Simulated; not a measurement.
Take TiSi2 (space group Fddd, No. 70; a = 4.806 Å, b = 8.265 Å, c = 8.565 Å) as the base. Axes: x, y, z lie along a, b, c of the conventional cell.

The values are results of PBE, without spin-orbit coupling, earlier PAW set, not measurements.

Before the change:

```
Item                                Value
-----------------------------  ----------
Shortest interatomic distance  4.789 bohr
Pressure                          0.0 GPa
Band gap                             zero
```

Perturbation: a pure shear with ε_xy = ε_yx = 0.0078, atoms relaxed at fixed cell.

Problem. Predict the new energy relative to the base, shortest interatomic distance, pressure and band gap.

Solution. The energy grows by 1.2 meV/atom; the shortest interatomic distance shrinks by 0.006 bohr (4.789 bohr → 4.783 bohr); the pressure (mean of the normal stresses, compression positive) is still 0.0 GPa; the band gap stays zero.

Without a gap, meshes like the base's 13×13×13 leave anisotropic stresses uncertain by several tenths of a GPa, and small strain energies with them. The cells carry an imposed strain or load. Whether these cells are dynamically stable was not tested. All final runs are without spin polarisation.
